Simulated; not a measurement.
The reference is YbSi₂ in the fluorite structure (space group Fm-3m, No. 225; a = 6.462 Å; a hypothetical phase, not in the database extracts checked; relaxed with 0.1 eV smearing). Axes: x, y, z lie along the cube axes.

Method: PBE/PAW, no SOC.

A first run, uniaxial strain ε_zz = −1.96 %, gives secant values C11 ≈ 42 GPa and C12 ≈ 58 GPa from its stress. A second run applies isotropic strain −2.99 %.

What does linear elasticity predict for the bulk modulus −ΔP/(ΔV/V₀) in the second run, and what does the run give?

Linear elasticity: (C11 + 2 C12)/3 = 53 GPa. The run gives 63 GPa; any difference comes from nonlinear terms at these strains and numerical noise.

The state of the 4f shell was not checked for lower solutions. C11 below C12 points to an instability of this cubic structure against tetragonal distortion, so the values belong to a structure held cubic by symmetry. All final runs are without spin polarisation.
